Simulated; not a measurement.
The cell is built on a prototype and need not be the phase stable at ambient conditions.

By r2SCAN, the system below comes out a metal.

Without scattering a metal conducts by its projected Fermi surface.

Consider the following.

```
CELL_PARAMETERS angstrom
      4.03616     0.00000     0.00000
      0.00000    11.44190     0.00000
      0.00000     0.00000     4.03660
ATOMIC_POSITIONS crystal
  Ga 0.74999 0.87501 0.25000
  Ga 0.24999 0.62499 0.75000
  Ga 0.25001 0.12499 0.75000
  Ga 0.75001 0.37501 0.25000
  Sb 0.75002 0.12501 0.25000
  Sb 0.25002 0.37499 0.75000
  Sb 0.24998 0.87499 0.75000
  Sb 0.74998 0.62501 0.25000
```

Space group of this cell: I4/mmm, rock salt. The cell was relaxed by PBE-D3(BJ); by r2SCAN its mean pressure is 0.9 GPa.

The current flows along the normal of the first two printed cell vectors. No spin-orbit coupling; the value is a mean over 0.1 eV about the Fermi level.

**Question.** State the ballistic conductance per area according to the program with r2SCAN.

**Answer.** 1.1 × 10¹⁵ S/m² for both spins.
